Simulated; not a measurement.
TlCl, response to strain

The reference is TlCl in the CsCl type structure (space group Pm-3m, No. 221; a = 3.769 Å). Axes: x, y, z lie along the cube axes.

Strains are applied to the cell and any free atomic positions relax; under biaxial strain the out-of-plane vector relaxes too.

The values are results of an electronic-structure code, PBEsol, PAW, cutoff 420 eV, spin-orbit coupling left out, not measurements.

Candidates:
(a) biaxial strain +2.00 %, plane normal [001], relaxed out of plane
(b) biaxial strain −3.00 %, plane normal [001], relaxed out of plane
(c) biaxial strain +3.00 %, plane normal [001], relaxed out of plane
(d) biaxial strain −1.00 %, plane normal [001], relaxed out of plane

Q: Order them by out-of-plane strain, highest first.

A: (b) biaxial strain −3.00 %, plane normal [001], relaxed out of plane (+2.87 %), (d) biaxial strain −1.00 %, plane normal [001], relaxed out of plane (+0.91 %), (a) biaxial strain +2.00 %, plane normal [001], relaxed out of plane (-1.68 %), (c) biaxial strain +3.00 %, plane normal [001], relaxed out of plane (-2.41 %)

Whether these cells are dynamically stable was not tested.
